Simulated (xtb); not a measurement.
xtb 6.7.1, GFN1-xTB: Cd(Br)(amdMe)(OH2)2 (CC1[N](C)[Cd](<-[OH2])(<-[OH2])([Br])<-[N]=1C), 23 atoms. The geometry is a generated start, not checked to be a minimum at this level.

```
Property                                                                                                        Value
------------------------  -------------------------------------------------------------------------------------------
method                                                                                                       GFN1-xTB
--acc                                                                                                     1 (default)
--etemp (K)                                                                                             300 (default)
detailed input (--input)  none: ANC optimiser, Lindh (1995) Hessian, microcycle=20, maxdispl=1.0, hlow=0.01 (default)
basis functions                                                                                                    72
valence electrons                                                                                                  60
```

```xyz
23

Cd    -0.4860     1.2827     0.4723
Br    -0.6196     3.7584     0.6425
C      1.7951    -1.9095    -0.5733
C      0.9534    -0.7248    -0.1852
N      0.6308    -0.4407     1.0606
C      0.9960    -1.2885     2.1685
N      0.4772     0.1084    -1.0914
C      0.7748    -0.0785    -2.4901
H      2.5881    -1.5947    -1.2494
H      1.1765    -2.6389    -1.0953
H      2.2415    -2.3831     0.2945
H      0.5192    -0.8961     3.0669
H      0.6528    -2.3201     2.0244
H      2.0808    -1.3003     2.3368
H      0.2718     0.7034    -3.0612
H      1.8510    -0.0061    -2.6948
H      0.4242    -1.0526    -2.8567
O     -2.7807     1.7253    -0.8231
H     -2.8394     1.5116    -1.7590
H     -2.6871     2.6882    -0.7657
O     -2.3782     1.3750     2.2374
H     -3.2681     1.1517     1.9446
H     -2.3740     2.3289     2.3965
```

Charge 0 and multiplicity 1 are set for this test and not shown to be the ground state.

The structure is relaxed from this start with --opt LEVEL for the levels crude, sloppy, loose, lax, normal, tight, vtight, extreme, once each. Up to the end of the extreme run atoms move by at most 3.7 Å along an axis.

Question: Which level is enough to come within 1 meV of the tightest end point?

Answer: tight: 157 cycles against 185, ending 0.24 meV above.

```json
[
 {"level": "crude", "cycles": "13", "energy above the extreme run (meV)": "160", "gradient norm (eV/Å)": "0.34"},
 {"level": "sloppy", "cycles": "19", "energy above the extreme run (meV)": "130", "gradient norm (eV/Å)": "0.30"},
 {"level": "loose", "cycles": "30", "energy above the extreme run (meV)": "100", "gradient norm (eV/Å)": "0.13"},
 {"level": "lax", "cycles": "70", "energy above the extreme run (meV)": "38", "gradient norm (eV/Å)": "0.050"},
 {"level": "normal", "cycles": "127", "energy above the extreme run (meV)": "4.7", "gradient norm (eV/Å)": "0.041"},
 {"level": "tight", "cycles": "157", "energy above the extreme run (meV)": "0.24", "gradient norm (eV/Å)": "0.011"},
 {"level": "vtight", "cycles": "185", "energy above the extreme run (meV)": "under 0.01", "gradient norm (eV/Å)": "0.0016"},
 {"level": "extreme", "cycles": "185", "energy above the extreme run (meV)": "—", "gradient norm (eV/Å)": "0.0016"}
]
```
